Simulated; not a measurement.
Checking a run of the unnamed code on CuPd (Pm-3m, 2 atoms in the cell). The aim is a self-consistent single point with DFT, PBEsol, plane waves, default PAW files made with PBE.

Cell that was meant: a = 2.9880 Å, b = 2.9880 Å, c = 2.9880 Å, α = 90.00°, β = 90.00°, γ = 90.00°.

Part of the input:

Unnamed-code input:
```yaml
  atoms:
    - { symbol: Cu, position_ang: [0.000000, 0.000000, 0.000000] }
    - { symbol: Pd, position_ang: [1.494000, 1.494000, 1.494000] }
basis:
  ecutrho_ratio: 2
kpoints:
  mp_grid: { grid: [9, 9, 9] }
hamiltonian:
```

The program printed (abridged):

```
WARN basis.ecutwfc = 420 eV, the default
WARN basis.ecutrho_ratio = 2 (ecutrho = 840 eV) is below the records' recommended cutoff
   [... lines left out ...]
PAW frozen core: Pd, regenerated for the run's functional, and the local potential with it
Initial density: superposition of atomic densities (neutral atoms: chi_scale 0, normalization atom), corrected by the library's trained network
Initial wavefunctions: pseudopotential atomic-orbital guess
Eigensolver: davidson
Functional: x = pbesol(κ = 0.804, μ = 0.12345679012345678), c = pbesol(β = 0.046)
SCF iter   1: F=—  HF=-13495.655191 eV  |F-HF|=—  |Δ(HF+E_count)|=         —  Δρ=1.51e-2  dr2=3.62e-2  ethr=1.77e-3  ⟨swp⟩=5.9  Hψ=3289  notcnv=0
all-band conjugate gradients solve this SCF's bands
preconditioner: auto → none
SCF iter   2: F=—  HF=-13495.648652 eV  |F-HF|=—  |Δ(HF+E_count)|=   6.54e-3  Δρ=4.79e-3  dr2=5.31e-3  ethr=9.79e-5  ⟨swp⟩=2.3  Hψ=1550  notcnv=0  defer=7
SCF iter   3: F=—  HF=-13495.647483 eV  |F-HF|=—  |Δ(HF+E_count)|=   1.17e-3  Δρ=1.01e-3  dr2=1.27e-4  ethr=1.43e-5  ⟨swp⟩=2.3  Hψ=1215  notcnv=0  defer=7
SCF iter   4: F=—  HF=-13495.647451 eV  |F-HF|=—  |Δ(HF+E_count)|=   3.27e-5  Δρ=2.01e-4  dr2=9.98e-6  ethr=3.43e-7  ⟨swp⟩=1.7  Hψ=1051  notcnv=0  defer=7
SCF iter   5: F=—  HF=-13495.647423 eV  |F-HF|=—  |Δ(HF+E_count)|=   2.80e-5  Δρ=2.74e-5  dr2=1.43e-7  ethr=2.70e-8  ⟨swp⟩=2.3  Hψ=1118  notcnv=0  defer=7
SCF iter   6: F=-13495.647423 eV  HF=-13495.647423 eV  |F-HF|=6.73e-10  |Δ(HF+E_count)|=   3.06e-8  Δρ=1.80e-6  dr2=7.14e-10  ethr=2.70e-10  ⟨swp⟩=5.1  Hψ=3020  notcnv=0
SCF 1 converged in 6 iterations: F = -13495.647423 eV  dr2 = 7.14e-10
Free energy (F): -13495.647423 eV
Internal energy: -13495.632846 eV  (E = F + TS)
E sigma→0 (E₀):  -13495.640134 eV
Entropy (-TS):   -0.014577 eV (-7.289 meV/atom)
Fermi energy:    17.782311 eV
--- Forces (eV/Å), atoms counted from 1 ---
  atom   1  Cu     0.00000000    -0.00000000     0.00000000
  atom   2  Pd     0.00000000     0.00000000    -0.00000000
--- Stress (GPa, compression-positive) ---
       -3.656443      -0.000000       0.000000
       -0.000000      -3.656443       0.000000
        0.000000       0.000000      -3.656443
  P = ⅓ Tr σ = -3.6564 GPa (-36.564 kbar)
  The stress holds the Pulay correction, which leaves out the density cutoff's part. Without it, at fixed plane waves, as pw.x and ABINIT print it …
settings of this run that can trade accuracy for cost: basis.ecutrho_ratio < 4. Do not mix this run's numbers with those of runs without the same settings …
```

Question: Can these results be used? Check the input.

Answer: The run is not sound. The fault is a density cutoff or grid that is too coarse. The density and potential grid has to resolve products of orbitals and any augmentation charge. To fix it, restore the density cutoff. The run converged in 6 iterations without an error; against the sound input the free energy falls by 10.8 meV/atom and the pressure goes from -4.53 to -3.66 GPa. The full log also holds (shortened here): “WARN basis.ecutrho_ratio = 2 (ecutrho = 840 eV) is below the records' recommended cutoff”. At a fixed set of plane waves, without the program's Pulay estimate, the pressure is -3.74 GPa against -4.61 GPa.

An input that runs soundly differs in these lines (not the only fix; some lines may just follow from the change or write a value another way):
```diff
-basis:
-  ecutrho_ratio: 2
```

With that input, the run converged in 6 iterations: free energy E − TS (on the zero of these files) -13495.6259 eV; Fermi level (on the code's own zero) 17.78 eV; pressure -4.53 GPa (DFT, PBEsol, plane waves, default PAW files made with PBE).

On the sound input: the starting cell comes from a database of published, mostly measured structures (it also holds non-ambient and calculated ones), without a prior relaxation at this level. Spin polarisation is off. With a pressure of about -5 GPa the cell is away from its equilibrium volume at this level. The unnamed code's pressure includes its estimate of the finite-basis (Pulay) stress.
